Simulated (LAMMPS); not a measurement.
MD from the melt at 0 GPa across the composition of Si with a share x of its atoms replaced by Ge; each row has its own temperature. The samples are disordered, mostly fourfold-coordinated networks (about 4.2 neighbours per atom), not diamond crystals. Real Si–Ge alloys are liquid at these temperatures, with more neighbours per atom.

Method: classical MD, pair style tersoff, file SiCGe.tersoff (SiCGe.tersoff-Si(D)-Ge); code LAMMPS.

```tsv
x	volume	state	enthalpy	T (K)
0.1	20.96 ± 0.05 Å³/atom	slow or partial motion within 60 ps, no clear phase	-3.753 ± 0.005 eV/atom	1880
0.25	21.31 ± 0.06 Å³/atom	slow or partial motion within 60 ps, no clear phase	-3.647 ± 0.006 eV/atom	1800
0.5	21.64 ± 0.06 Å³/atom	slow or partial motion within 60 ps, no clear phase	-3.473 ± 0.005 eV/atom	1670
```

Caution: enthalpy drifts during the constant-pressure average: a transition or slow ageing, so the volumes and enthalpies are not equilibrium values.

States go by the mean squared displacement: a species diffuses where it passes 1.5 Å², still rises and gives D over 1e-6 cm²/s; a crystal has left its structure where atoms lie 0.35 Å off their sites on average or a cubic box changes its shape by 3 %, or the axial ratios of another lie 8 % off the starting cell's, which the potential's own relaxation can also do.

The ± values are statistical; the model's systematic error is not in them.
